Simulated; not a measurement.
## Effect of uniaxial stress, 2 GPa tension along z on CdS

Start from CdS in the zinc blende structure (space group F-43m, No. 216; a = 5.9271 Å). Axes: x, y, z lie along the cube axes.

Modification: uniaxial stress, 2 GPa tension along z; all other stress components relax to zero.

Method: PBE (PAW; 420 eV plane waves; scalar-relativistic without spin-orbit coupling), earlier PAW set. Γ-centred 10×10×10 mesh, Fermi–Dirac width 0.05 eV.

```csv
quantity,base,changed,shift
volume per atom,26.03 Å³,26.28 Å³,+0.25 Å³
space group,F-43m (No. 216),I-4m2 (No. 119),–
shortest interatomic distance,2.567 Å,2.579 Å,+0.012 Å
energy relative to the base (free energy F),0 meV/atom,+9.0 meV/atom,+9.0 meV/atom
band gap,1.04 eV,0.91 eV,-0.13 eV
gap character,direct at Γ,direct at Γ,–
electron mass,0.12 mₑ (at Γ),"0.12 mₑ along z, 0.11 mₑ across (at Γ)",–
"valence-band top at Γ (three highest levels, from the VBM)","0.00, 0.00, 0.00 eV","0.00, 0.00, -0.28 eV",–
"strain response (xx, yy, zz)",–,"(−2.43, −2.43, +6.06) %",–
```

Masses are band curvatures over ±0.01 Å⁻¹ around the edge. Beyond what the load breaks, stability against distortions was not tested. k-point labels follow each cell's own Brillouin zone.
